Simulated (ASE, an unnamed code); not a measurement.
One thermal frame of CuGaSe2 (chalcopyrite), cell Ga16Cu16Se32, with the crystal as the starting point [in the CHGNet run: it stayed crystalline; mean temperature 640 K (target 660 K); density 5.24 g/cm³, volume +6 % from the start crystal's], 660 K, computed in the unnamed code (plane waves, PAW) at several levels on the same positions and k-sampling (Γ only); no spin polarisation or spin-orbit coupling.

The frame comes from MD with CHGNet (ASE). The base level is PBE, large-core Se (cutoff 420 eV), whose static pressure on this k-sampling is 0.8 GPa. On the run's last frame a denser k-mesh moved the forces by 0.041 eV/Å rms, the static pressure by -0.60 GPa and the free energy by -40 meV/atom, which is about how far such values are converged. CHGNet's forces on these frames are only 0.78 times the DFT ones, so the atoms are displaced more than DFT's own dynamics would at this temperature. That check is the base level's. Differences between levels on one k-sampling err less than the absolute values. Cutoffs of the other levels: 500 eV for r2SCAN, the files' default (420 eV for most) otherwise. The r2SCAN run also treats the Se 3d electrons as valence, which the base keeps in the core, so its row shows the change of functional and of core together. Volume per atom 23.05 Å³.

```
level               static pressure less the base's (GPa)  rms force change from the base (eV/Å)                           cost
------------------  -------------------------------------  -------------------------------------  -----------------------------
PBE, large-core Se                                      0                                      0                         (base)
r2SCAN                                                  ?                                   0.11  around 3 core-minutes (rough)
```

### Question
Complete the blanks.

### Answer

- r2SCAN, static pressure less the base's (GPa): -2.7

The unnamed code is a program for electronic structure.
